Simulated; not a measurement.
**FeSi: Fe → Os**

Start from FeSi (space group P2_13, No. 198; a = 4.448 Å; non-magnetic).

It is then changed as follows: Os takes the place of Fe on all its sites, then cell and atoms are relaxed.

Level of theory: DFT with PBE, PAW potentials and a 420 eV plane-wave cutoff, no spin-orbit coupling, earlier PAW set. k-mesh 7×7×7 (Γ-centred); smearing 0.05 eV (Fermi–Dirac), for the changed cell.

```json
{
 "volume_per_atom": "13.73 Å³ (base 11.00 Å³)",
 "density": "13.20 g/cm³ (base 6.34 g/cm³)",
 "lattice_parameter_a": "4.789 Å (base 4.448 Å)",
 "space_group": "P2_13 (No. 198) (base P2_13 (No. 198))",
 "shortest_interatomic_distance": "2.386 Å (base 2.275 Å)",
 "band_gap": "0.50 eV (uncertain: the edges found look like a band crossing or inverted bands; both cells) (base 0.16 eV)"
}
```

Final structure:

```
CELL_PARAMETERS angstrom
      4.78943     0.00000     0.00000
      0.00000     4.78943     0.00000
      0.00000     0.00000     4.78943
ATOMIC_POSITIONS crystal
  Os 0.12321 0.12321 0.12321
  Os 0.62321 0.37679 0.87679
  Os 0.87679 0.62321 0.37679
  Os 0.37679 0.87679 0.62321
  Si 0.83559 0.83559 0.83559
  Si 0.33559 0.66441 0.16441
  Si 0.16441 0.33559 0.66441
  Si 0.66441 0.16441 0.33559
```

Cost of the whole job for the changed cell (relaxation, final SCF and bands): about 50 core-seconds (a rough figure).

Spin-orbit coupling, missing from the scalar runs, can matter with Os. Whether these cells are dynamically stable was not tested. Starting moments died away, wholly or in part, for the base; another magnetic solution may exist. The final runs are not spin-polarised. The zero or small gap of FeSi can change with the level of theory.
